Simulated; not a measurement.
TlBiS2: axis ratio against pressure

TlBiS2 (R-3m, 26.133 Å³/atom and stress up to 0.01 GPa in the relaxed cell, c along z) under hydrostatic pressure, with the cell free. PBEsol in a plane-wave DFT program (PAW, default set), 420 eV, 9×9×9 Γ-centred mesh, Fermi-Dirac smearing 0.05 eV; ions are relaxed, or left where forces stay under 0.02 eV/Å, within the symmetry of each cell.

Here P stands for pressure and y for c/a.

| pressure (GPa) | c/a |
|---|---|
| -2.0 | 5.354 |
| -1.0 | 5.332 |
| 0.0 | 5.311 |
| 0.9 | 5.298 |
| 2.1 | 5.280 |
| 4.5 | ? |

Problem. Using a straight line, estimate the missing y at P = 4.5 from the other rows, showing the fit.

Solution. Means: P 0, y 5.3150. About the means, the sum of products is -0.18380 and the sum of squares of P is 10.220; the slope is their ratio. Least squares gives y = 5.3150 - 0.01798·P. Residuals (row less fit): 0.0030, -0.0010, -0.0040, -0.0008, 0.0028; standard error 0.0034 (degrees of freedom: 3). At the withheld row, y = 5.3150 - 0.01798 × 4.5 = 5.2341. The calculation gives 5.250, 0.0159 above the prediction (15.3 % of the range of y in the table). The row lies outside the fitted rows, so this is an extrapolation. From the scatter of the fitted rows alone, a prediction at this place has a standard error of 0.0060, so the miss is 2.6 times that.

A polynomial of degree 2 through the 5 other runs of the series gives 5.258 there. This level leaves no gap over 0.05 eV at pressure 2.1, 4.5 GPa. The start is a measured cell from the literature; how it stands against other phases or cation orders wasn't checked. Spin-orbit coupling is left out, which can shift these values for the heavy elements here. Other structures, which can take over under pressure, weren't tried. Rows are the converged runs of the series near zero and its far end, less any whose ions stayed unrelaxed beside relaxed ones; series whose fitted rows scatter by over a few per cent of the range, as at a crossing or softening among them, aren't shown in this form. Most that stay on the fit to the last digits aren't either.
